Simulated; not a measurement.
Consider NaNbO3 in the cubic perovskite structure (space group Pm-3m, No. 221; a = 3.944 Å; a model cell).

Levels (PAW): PBEsol (420 eV, scalar-relativistic without spin-orbit coupling); r2SCAN (500 eV, no spin-orbit coupling).

Its gap is 1.64 eV with PBEsol and 2.10 eV with r2SCAN.

Modification: full substitution Na → K; the structure is relaxed again.

With PBEsol the gap becomes 1.53 eV.

Problem. If the r2SCAN correction stayed the same, what would the r2SCAN gap be, and what does the r2SCAN run give?

Solution. A rigid correction of +0.46 eV gives 1.99 eV. The r2SCAN run gives 1.97 eV, so the two effects roughly add.

Single points use the geometry relaxed with PBEsol. Stability against distortions was not tested. Many cubic perovskites are stable only at high temperature; tilts and polar distortions were not tested. This is not the structure that KNbO3 has at room temperature and ambient pressure.
